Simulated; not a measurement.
```xyz
20
Lattice="4.7027 0.0000 0.0000 -2.3513 4.0727 0.0000 0.0000 0.0000 38.4242" Properties=species:S:1:pos:R:3 pbc="T T T"
Hg     0.0000     0.0000    -0.0002
Te     0.0000     0.0000     2.8920
Hg     0.0000     2.7151     3.8538
Te     0.0000     2.7151     6.7314
Hg     0.0000     5.4302     7.6911
Te     0.0000     5.4302    10.5710
Hg     0.0000     0.0000    11.5306
Te     0.0000     0.0000    14.4106
Hg     0.0000     2.7151    15.3702
Te     0.0000     2.7151    18.2502
Hg     0.0000     5.4302    19.2098
Te     0.0000     5.4302    22.0897
Hg     0.0000     0.0000    23.0494
Te     0.0000     0.0000    25.9293
Hg     0.0000     2.7151    26.8889
Te     0.0000     2.7151    29.7682
Hg     0.0000     5.4302    30.7306
Te     0.0000     5.4302    33.6228
Hg     0.0000     2.7151    34.5846
Te     0.0000     2.7151    37.4616
```

Level of theory: PBE (plane waves to 420 eV, PAW). Scalar-relativistic, without spin–orbit coupling; with elements this heavy it can move edges by tenths of an eV. Its k-point mesh 12×12×2, Fermi–Dirac width 0.01 eV.

Q: This stack holds a planar fault. Which, and at what energy?

A: 1 × extrinsic fault in 3C of HgTe, layers hccccccchc; about 30 mJ/m² each.
